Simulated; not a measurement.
## A computed series for hypothetical anatase VH2: element substitutions

Take VH₂ in the anatase structure (space group I4_1/amd, No. 141; a hypothetical phase, not in the database extracts checked) as the base.

```xyz
6
Lattice="-1.7791 1.7791 3.9145 1.7791 -1.7791 3.9145 1.7791 1.7791 -3.9145" Properties=species:S:1:pos:R:3 pbc="T T T"
V      0.0000     0.0000     3.9145
V      1.7791     0.0000     1.9573
H      0.0000     0.0000     2.1495
H      1.7791     0.0000     0.1923
H      1.7791     0.0000     3.7223
H      0.0000     0.0000     5.6795
```

Each row replaces one element on all its sites; cell and atoms are relaxed.

Computed with PBE (PAW, without spin-orbit coupling).

```
change  c/a ratio  shortest interatomic distance
------  ---------  -----------------------------
base        2.200                        1.765 Å
V → Nb      2.270                        1.908 Å
V → Mn      2.675                        1.760 Å
V → Ti      2.720                        1.832 Å
```

The magnetic state is the one reached from the starting moments; the real material's order can differ, and small cells can't hold many antiferromagnetic ones. Stability against distortions was not tested. As relaxed here, NbH2, MnH2 and TiH2 are hypothetical phases, not in the database extracts checked. Seeded moments were not kept for the base. MnH2 is ferromagnetic here, with about 2.7 μB on each Mn; the other final runs are not spin-polarised. MnH2 and TiH2 changed shape or symmetry markedly on relaxing and may have left the parent's structure type. TiH2 has a high density of states at the Fermi level and may be magnetic at this level.
